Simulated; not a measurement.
Consider a periodic stack without vacuum, hcp Ti (0 0 1) on Si0.75Ge0.25, ordered (1 1 1), P on 2 of 4 substrate sites at each interface (film strained to the substrate, started from cuts of the bulks and a machine-learned relaxation; slabs Ge8P4Si28 and Ti28, which can lie off the formulas): substrate slab Ge8P4Si28, film Ti28, surface cells [[0, 1], [-2, 0]] and [[-3, -1], [-2, -3]], film strained by +0.6 and +0.6 %, outermost planes Si/GeSi and Ti/Ti as cut, before P was put in, which need not be the usual terminations and can put a slab off its formula. Its start:

```yaml
crystal:
  lattice:
    - [7.82439, 0.00000, 0.00525]
    - [3.91205, 6.77603, 0.00119]
    - [-0.31023, -0.57129, 23.60379]
  atoms:
    - { symbol: Ge, position: [0.02764, 0.40235, 0.06160] }
    - { symbol: Ge, position: [0.01636, 0.00019, 0.05894] }
    - { symbol: Ge, position: [0.35746, 0.78491, 0.19849] }
    - { symbol: Ge, position: [0.35782, 0.28258, 0.19753] }
    - { symbol: Ge, position: [0.69141, 0.13175, 0.33440] }
    - { symbol: Ge, position: [0.69036, 0.63267, 0.33549] }
    - { symbol: Ge, position: [0.01558, 0.48418, 0.47193] }
    - { symbol: Ge, position: [0.02984, 0.97879, 0.47453] }
    - { symbol: P, position: [0.44831, 0.73493, 0.59566] }
    - { symbol: P, position: [0.28288, 0.29943, 0.59977] }
    - { symbol: Si, position: [0.46802, 0.46618, 0.06072] }
    - { symbol: Si, position: [0.60128, 0.89002, 0.07021] }
    - { symbol: P, position: [0.64973, 0.13105, 0.02420] }
    - { symbol: P, position: [0.66563, 0.59677, 0.02538] }
    - { symbol: Si, position: [0.10473, 0.65766, 0.03332] }
    - { symbol: Si, position: [0.28177, 0.06830, 0.03717] }
    - { symbol: Si, position: [0.86878, 0.78263, 0.20011] }
    - { symbol: Si, position: [0.85050, 0.29125, 0.19848] }
    - { symbol: Si, position: [0.01895, 0.44925, 0.16564] }
    - { symbol: Si, position: [0.01928, 0.95993, 0.16472] }
    - { symbol: Si, position: [0.54170, 0.93802, 0.16799] }
    - { symbol: Si, position: [0.51944, 0.45036, 0.16056] }
    - { symbol: Si, position: [0.18953, 0.13348, 0.33373] }
    - { symbol: Si, position: [0.19177, 0.63184, 0.33528] }
    - { symbol: Si, position: [0.35253, 0.79813, 0.30158] }
    - { symbol: Si, position: [0.35285, 0.29901, 0.30083] }
    - { symbol: Si, position: [0.85930, 0.29570, 0.29924] }
    - { symbol: Si, position: [0.86514, 0.79213, 0.30058] }
    - { symbol: Si, position: [0.51787, 0.46633, 0.47123] }
    - { symbol: Si, position: [0.51989, 0.97592, 0.46767] }
    - { symbol: Si, position: [0.68932, 0.13717, 0.43680] }
    - { symbol: Si, position: [0.67910, 0.63916, 0.43878] }
    - { symbol: Si, position: [0.19237, 0.63962, 0.43647] }
    - { symbol: Si, position: [0.19134, 0.14219, 0.43436] }
    - { symbol: Si, position: [0.84481, 0.91815, 0.59737] }
    - { symbol: Si, position: [0.84241, 0.34314, 0.60407] }
    - { symbol: Si, position: [0.97557, 0.55224, 0.57378] }
    - { symbol: Si, position: [0.08310, 0.99881, 0.57796] }
    - { symbol: Si, position: [0.52292, 0.98333, 0.56762] }
    - { symbol: Si, position: [0.51117, 0.42396, 0.57193] }
    - { symbol: Ti, position: [0.92961, 0.08217, 0.68249] }
    - { symbol: Ti, position: [0.54797, 0.18314, 0.66310] }
    - { symbol: Ti, position: [0.71998, 0.74655, 0.65305] }
    - { symbol: Ti, position: [0.30674, 0.00256, 0.66123] }
    - { symbol: Ti, position: [0.57745, 0.51371, 0.68088] }
    - { symbol: Ti, position: [0.19272, 0.65709, 0.63452] }
    - { symbol: Ti, position: [0.05024, 0.39781, 0.67975] }
    - { symbol: Ti, position: [0.67430, 0.27394, 0.77604] }
    - { symbol: Ti, position: [0.28853, 0.42405, 0.75971] }
    - { symbol: Ti, position: [0.53326, 0.98640, 0.76185] }
    - { symbol: Ti, position: [0.11274, 0.16058, 0.77170] }
    - { symbol: Ti, position: [0.32490, 0.75921, 0.76086] }
    - { symbol: Ti, position: [0.94913, 0.79926, 0.74622] }
    - { symbol: Ti, position: [0.78810, 0.56354, 0.76876] }
    - { symbol: Ti, position: [0.93594, 0.06883, 0.85109] }
    - { symbol: Ti, position: [0.50398, 0.20729, 0.86952] }
    - { symbol: Ti, position: [0.79428, 0.80437, 0.85495] }
    - { symbol: Ti, position: [0.34169, 0.93996, 0.86374] }
    - { symbol: Ti, position: [0.63258, 0.55882, 0.86862] }
    - { symbol: Ti, position: [0.23059, 0.63421, 0.87872] }
    - { symbol: Ti, position: [0.08133, 0.38497, 0.85824] }
    - { symbol: Ti, position: [0.67142, 0.34559, 0.95423] }
    - { symbol: Ti, position: [0.31571, 0.34249, 0.97811] }
    - { symbol: Ti, position: [0.55467, 0.92602, 0.95963] }
    - { symbol: Ti, position: [0.08531, 0.15872, 0.94956] }
    - { symbol: Ti, position: [0.33743, 0.74250, 0.98305] }
    - { symbol: Ti, position: [0.91748, 0.91910, 0.95625] }
    - { symbol: Ti, position: [0.90349, 0.57105, 0.95806] }
```

The start was prepared with a machine-learned potential, and the result is one local minimum, with the in-plane cell held and forces under 0.04 eV/Å; the film can end far from its bulk form.

The numbers are results of PBE (plane waves to 420 eV, PAW), not measurements. No spin–orbit coupling; the runs are not spin-polarised; PBE gaps are too small against experiment. Its k-point mesh 4×4×1, Fermi–Dirac width 0.05 eV.

### Question
Predict the relaxed interface.

### Answer
- period = 23.30 Å
- heights between the nearest atoms of the two slabs at the two interfaces = 1.04 and 1.06 Å
- Si–Ti contacts across the interfaces within 1.22 times the sum of covalent radii = 32, mean 2.77 Å
- P–Ti contacts across the interfaces within 1.22 times the sum of covalent radii = 16, mean 2.59 Å
- Ge–Ti contacts across the interfaces within 1.22 times the sum of covalent radii = 8, mean 2.85 Å
